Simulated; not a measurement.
The reference is CdS in the zinc blende structure (space group F-43m, No. 216; a = 5.825 Å). Axes: x, y, z lie along the cube axes.

Method: PBEsol (PAW; 420 eV plane waves; spin-orbit coupling left out), earlier PAW set.

One thing is altered: uniaxial strain ε_zz = −1.83 %, all other strain components held at zero; the atoms relax in the strained cell.

**Question.** Predict the stress tensor and what it implies for the stiffness.

**Answer.** Stress of the strained cell less that of the base (GPa, compression positive):
```
   1.07    0.00    0.00
   0.00    1.07    0.00
   0.00    0.00    1.39
```

Then −Δσ_ii/ε with ε = -0.0183 gives secant stiffness values (nonlinear terms included at this strain): C33 ≈ 76 GPa, C13 ≈ 58 GPa and C23 ≈ 58 GPa.

No phonon test of stability was made.
